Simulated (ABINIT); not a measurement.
A worked fit of the energy against the cutoff, with one run withheld: C (P3m1, 4 atoms in the cell)

```
CELL_PARAMETERS angstrom
      1.23369    -2.13681     0.00000
      1.23369     2.13681     0.00000
      0.00000     0.00000     6.73013
ATOMIC_POSITIONS crystal
  C  0.00000 0.00000 0.25743
  C  0.00000 0.00000 0.75000
  C  0.33333 0.66667 0.25000
  C  0.66667 0.33333 0.75000
```

Method: PBEsol, norm-conserving pseudopotentials (PseudoDojo nc-sr-04 PBEsol standard) (plane waves; ABINIT).

Base settings: pseudos = [C.upf]; ecut = 1116 eV; ixc = -116133; occopt = 7; tsmear = 0.00367493 Ha; ngkpt = 5 5 2; nshiftk = 1; shiftk = 0 0 0; potentials = PseudoDojo nc-sr-04 PBEsol standard; nband = 13.

The last step of the ladder, which sets the zero, is ecut = 2667 eV.

The starting cell has typed, rounded lattice constants, without a prior relaxation at this level. Its lattice was rescaled by up to half a per cent. One atom was moved a little off its site on purpose.

An empirical form for the window shown: the miss falls exponentially with the largest wave vector, which goes as √cutoff: ln(ΔF) = a + b·√cutoff.

| ecut | √cutoff (√eV) | F less the last step's (meV/atom) | ln of it |
|---|---|---|---|
| 435 eV | 20.857 | 1401.83 | 7.246 |
| 490 eV | 22.136 | 939.87 | 6.846 |
| 544 eV | 23.324 | ? | ? |
| 626 eV | 25.020 | 288.35 | 5.664 |
| 680 eV | 26.077 | 170.95 | 5.141 |

**Question.** Fit the line to the 4 rows given and predict the withheld one.

**Answer.** Means: x̄ = 23.522, ȳ = 6.2242. Σ(x − x̄)(y − ȳ) = -7.192 and Σ(x − x̄)² = 17.80, so b = -0.4041 and a = ȳ − b·x̄ = 15.729; ΔF halves for each 1.72 in √cutoff. The largest residual of the fitted rows is 0.062. At x = 23.324 the line gives 6.304, that is 547 meV/atom. The run gave 604.59 meV/atom, a miss of 57.59 meV/atom (10 %). The table is a window of a longer ladder. The rows were chosen because the form fits them, the withheld one included, so this shows the method and is no test of the form.

Left out of this page: 10 runs of the series outside the window shown, repeating another row's setting, or not comparable.
